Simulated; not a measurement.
Consider ZnO in the wurtzite structure (space group P6_3mc, No. 186; a = 3.279 Å, c = 5.294 Å). Axes: x lies along a and z along c of the hexagonal cell.

All numbers come from Kohn–Sham DFT with the PBE functional, run with PAW and 420 eV plane waves, scalar-relativistic without spin-orbit coupling.

Base values:

```
Quantity   Result
--------  -------
Band gap  0.74 eV
```

Now apply this change: tensor shear ε_xz = +2.00 % (engineering shear γ = 0.0400), atoms relaxed at fixed cell.

**Question.** Predict the new band gap.

**Answer.** The band gap drops by 0.026 eV to 0.72 eV.

**Question.** What does the calculation give for the stress after the change?

**Answer.** The stress (xx, yy, zz, yz, xz, xy; compression positive) is (-0.11, -0.01, 0.00, 0.00, -1.49, 0.00) GPa.

**Question.** Estimate the effect on the energy relative to the base.

**Answer.** The energy rises by 2.3 meV/atom.

The cells carry an imposed strain or load. Stability against distortions was not tested.
